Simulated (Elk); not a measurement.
## A self-consistent single point of TiN (Fm-3m, 2 atoms in the cell) with Elk

Method of the run: revPBE, all-electron FP-LAPW, Elk's shipped species files, default APW+lo basis run with Elk 10.2.4.

Input as run:

```
tasks
  0

xctype
  21

rgkmax
  7.0

rmtscf
  0.9

stype
  3

swidth
  0.00367493

avec
    0.0000000000    4.0474739952    4.0474739952
    4.0474739952    0.0000000000    4.0474739952
    4.0474739952    4.0474739952    0.0000000000

atoms
  2   : nspecies
  'Ti.in'   : spfname
  1   : natoms; atposl, bfcmt below
  0.0000000000  0.0000000000  0.0000000000    0.0 0.0 0.0
  'N.in'   : spfname
  1   : natoms; atposl, bfcmt below
  0.5000000000  0.5000000000  0.5000000000    0.0 0.0 0.0

ngridk
  16 16 16
```

Output (repeated stretches shortened):

```
│ Elk code version 10.2.4 │

All units are atomic (Hartree, Bohr, etc.)

│ Ground-state run starting from atomic densities │

Lattice vectors :
   0.000000000       4.047473995       4.047473995
   4.047473995       0.000000000       4.047473995
   4.047473995       4.047473995       0.000000000

Unit cell volume      :    132.6118083
Brillouin zone volume :    1.870498689

Muffin-tin inner radius fraction :   0.1000000000E-01

Nuclei treated as point charges

Species :    1 (Ti)
 parameters loaded from : Ti.in
 name : titanium
 nuclear charge    :   -22.00000000
 electronic charge :    22.00000000
 atomic mass :    87256.20310
 muffin-tin radius :    2.160000000
 number of radial points in muffin-tin :    497
 atomic positions (lattice), magnetic fields (Cartesian) :
   1 :   0.00000000  0.00000000  0.00000000    0.00000000  0.00000000  0.00000000

Species :    2 (N)
 parameters loaded from : N.in
 name : nitrogen
 nuclear charge    :   -7.000000000
 electronic charge :    7.000000000
 atomic mass :    25532.65214
 muffin-tin radius :    1.620000000
 number of radial points in muffin-tin :    297
 atomic positions (lattice), magnetic fields (Cartesian) :
   1 :   0.50000000  0.50000000  0.50000000    0.00000000  0.00000000  0.00000000

Total number of atoms per unit cell :    2

Spin treatment :
 spin-unpolarised

Number of Bravais lattice symmetries :   48
Number of crystal symmetries         :   48
Crystal has inversion symmetry
Real symmetric eigensolver will be used

k-point grid :     16    16    16
k-point offset :    0.000000000       0.000000000       0.000000000
k-point set is reduced with full crystal symmetry group
Total number of k-points :      145

Muffin-tin radius times maximum |G+k| :    7.000000000
 using average radius
Maximum |G+k| for APW functions       :    3.703703704
Maximum (1/2)|G+k|²                   :    6.858710562
Maximum |G| for potential and density :    12.00000000
 potential will be trimmed for |G| > 2 gkmax
Constant for pseudocharge density :    6
Radial integration step length :    4

G-vector grid sizes :     24    24    24
Number of G-vectors :     3839

Maximum angular momentum used for
 APW functions                      :    8
 outer part of muffin-tin           :    6
 inner part of muffin-tin           :    1

Total nuclear charge    :   -29.00000000
Total core charge       :    12.00000000
Total valence charge    :    17.00000000
Total excess charge     :    0.000000000
Total electronic charge :    29.00000000

Effective Wigner radius, rₛ :    1.029671115

Number of empty states         :    8
Total number of valence states :   17
Total number of core states    :   12

Total number of local-orbitals :   18

Exchange-correlation functional :     21     0     0
 Revised PBE, Zhang-Yang, Phys. Rev. Lett. 80, 890 (1998)
 gradient requirement :    1
 generalised gradient approximation (GGA)

Smearing type :    3
 Fermi-Dirac
Smearing width :   0.3674930000E-02
Effective electronic temperature (K) :    1160.451112

Mixing type :    3
 Broyden mixing, J. Phys. A: Math. Gen. 17, L317 (1984)

Kohn-Sham potential initialised from atomic data

│ Self-consistent loop started │
│ Loop number : 1 │
 total energy                :     -907.660499161
│ Loop number : 2 │
 total energy                :     -907.755038351
RMS change in Kohn-Sham potential (target) :    4.152659169     (  0.1000000000E-05)
Absolute change in total energy (target)   :   0.9453918950E-01 (  0.1000000000E-03)
│ Loop number : 3 │
 total energy                :     -907.657274734
RMS change in Kohn-Sham potential (target) :    4.010368321     (  0.1000000000E-05)
Absolute change in total energy (target)   :   0.7412881966E-01 (  0.1000000000E-03)
│ Loop number : 4 │
 total energy                :     -908.704748394
RMS change in Kohn-Sham potential (target) :    1.716232449     (  0.1000000000E-05)
Absolute change in total energy (target)   :    1.028941455     (  0.1000000000E-03)
│ Loop number : 5 │
 total energy                :     -908.993027844
RMS change in Kohn-Sham potential (target) :   0.5079704843     (  0.1000000000E-05)
Absolute change in total energy (target)   :   0.5455148141     (  0.1000000000E-03)
│ Loop number : 6 │
 total energy                :     -908.866658732
RMS change in Kohn-Sham potential (target) :   0.1305486032     (  0.1000000000E-05)
Absolute change in total energy (target)   :   0.1000959103E-01 (  0.1000000000E-03)
│ Loop number : 7 │
 total energy                :     -908.951850103
RMS change in Kohn-Sham potential (target) :   0.4512676888E-01 (  0.1000000000E-05)
Absolute change in total energy (target)   :   0.8769376907E-01 (  0.1000000000E-03)
│ Loop number : 8 │
 total energy                :     -908.858897326
RMS change in Kohn-Sham potential (target) :   0.1330032931E-01 (  0.1000000000E-05)
Absolute change in total energy (target)   :   0.7102933476E-01 (  0.1000000000E-03)
│ Loop number : 9 │
 total energy                :     -908.961022422
RMS change in Kohn-Sham potential (target) :   0.1127530627E-01 (  0.1000000000E-05)
Absolute change in total energy (target)   :   0.8436776217E-01 (  0.1000000000E-03)
│ Loop number : 10 │
 total energy                :     -908.918396568
RMS change in Kohn-Sham potential (target) :   0.1086560334E-02 (  0.1000000000E-05)
Absolute change in total energy (target)   :   0.2153391351E-01 (  0.1000000000E-03)
│ Loop number : 11 │
 total energy                :     -908.926538719
RMS change in Kohn-Sham potential (target) :   0.1095333416E-02 (  0.1000000000E-05)
Absolute change in total energy (target)   :   0.2758672258E-02 (  0.1000000000E-03)
│ Loop number : 12 │
 total energy                :     -908.927815917
RMS change in Kohn-Sham potential (target) :   0.3385364509E-03 (  0.1000000000E-05)
Absolute change in total energy (target)   :   0.1966866767E-02 (  0.1000000000E-03)
│ Loop number : 13 │
 total energy                :     -908.928515762
RMS change in Kohn-Sham potential (target) :   0.8343944995E-04 (  0.1000000000E-05)
Absolute change in total energy (target)   :   0.1191561176E-02 (  0.1000000000E-03)
│ Loop number : 14 │
 total energy                :     -908.928232198
RMS change in Kohn-Sham potential (target) :   0.1136725263E-04 (  0.1000000000E-05)
Absolute change in total energy (target)   :   0.1432634429E-04 (  0.1000000000E-03)
│ Loop number : 15 │
 total energy                :     -908.928150679
RMS change in Kohn-Sham potential (target) :   0.6556703177E-05 (  0.1000000000E-05)
Absolute change in total energy (target)   :   0.7793671875E-04 (  0.1000000000E-03)
│ Loop number : 16 │
 total energy                :     -908.928131680
RMS change in Kohn-Sham potential (target) :   0.3762369411E-05 (  0.1000000000E-05)
Absolute change in total energy (target)   :   0.3848416725E-04 (  0.1000000000E-03)
│ Loop number : 17 │
 total energy                :     -908.928142568
RMS change in Kohn-Sham potential (target) :   0.2315398817E-06 (  0.1000000000E-05)
Absolute change in total energy (target)   :   0.1267063681E-05 (  0.1000000000E-03)
Convergence targets achieved

│ Loop number : 18 │

Energies :
 Fermi                       :     0.432415011824
 sum of eigenvalues          :     -522.942531301
 electron kinetic            :      916.610828548
 core electron kinetic       :      837.652154345
 Coulomb                     :     -1776.20336470
 Coulomb potential           :     -1375.90671587
 nuclear-nuclear             :     -141.093367034
 electron-nuclear            :     -1894.31327947
 Hartree                     :      259.203281798
 Madelung                    :     -1088.25000677
 xc potential                :     -63.6466439801
 exchange                    :     -48.1335727232
 correlation                 :     -1.20098683827
 electron entropic           :    -0.104681660714E-02
 total energy                :     -908.928142532

Density of states at Fermi energy :    23.57492446
 (states/Hartree/unit cell)

Estimated indirect band gap :   0.9750422638E-03
 from k-point    141 to k-point     84
Estimated direct band gap   :   0.1274164408E-01
 at k-point     23

Charges :
 core                        :    12.00000000
 valence                     :    17.00000000
 interstitial                :    3.030683039
 muffin-tins (core leakage)
  species :    1 (Ti)
   atom    1                 :    19.93254606     (  0.8910177485E-08)
  species :    2 (N)
   atom    1                 :    6.036770904     (  0.1214486673E-05)
 total in muffin-tins        :    25.96931696
 total calculated charge     :    29.00510619
 total charge                :    29.00000000
 error                       :   0.5106192448E-02

│ Self-consistent loop stopped │
```

The run converged in 18 iterations. The count includes the last loop, which Elk runs after its targets are met.

The starting cell comes from a database of computed structures (which also holds hypothetical and non-ambient phases and stackings), without a prior relaxation at this level. Its lattice was rescaled by a random factor within 2.5 % of one. Spin polarisation is off, so a magnetic state, if there is one, cannot be reached. Values depend on the basis (sphere radii, cutoffs, local orbitals), which need not be converged. The log's line on a gap gives a spacing of levels on this mesh, which the program prints for metals too.
